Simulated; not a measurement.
**F on the unreconstructed (001) (indexed on the two-atom tetragonal cell) surface of TiAl (top plane Al), one in a 1x1 cell, started at the site 'top Al'**

Computed with PBE (plane waves to 420 eV, PAW).

Slab: 6 atoms with the F counted, 7.9 Å thick at the start under the adsorbate (thin: gaps and levels are the slab's own); k 10x10x1, smearing 0.1 eV, dipole-corrected; 2 atoms held, the rest relaxed; symmetry of the start imposed; no spin, no spin-orbit, no U, no dispersion correction.

The adsorption energy against ½ F2(g) is -4.00 eV and the work function of the top face is 9.06 eV. The change of the work function is 4.93 eV. The shift of the top vacuum level relative to the bottom one, from the same slab when clean, comes out as 4.87 eV, the energy released by relaxation is 0.37 eV and the height of the binding atom over the top host atoms is 1.644 Å. Counting each host atom of the cell once, at its nearest periodic image, the shortest distances from the binding atom are Al at 1.64 Å, Ti at 4.15 Å, Al at 5.67 Å, the host atoms bonded to the adsorbate at the end is Al and the largest move of a host atom comes out as 0.05 Å. The cost is roughly 60 core-seconds.

A negative energy means that adsorption releases energy.
